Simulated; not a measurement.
## Fault energy of cubic CdTe on sliding a {111} glide plane along <110>

Cell of 6 layers at fixed height, atoms free along the normal alone. Materials are held in the type named, stable or not.

Computed with PBE (plane waves to 420 eV, PAW). No spin–orbit coupling; with elements this heavy it can move edges by tenths of an eV.

```tsv
slide (a/2<110>)	γ (mJ/m²)
0.1	(withheld)
0.2	869
0.3	1291
0.4	1528
```

Problem. Complete the blanks.

Solution. 
- 0.1, γ (mJ/m²): 307
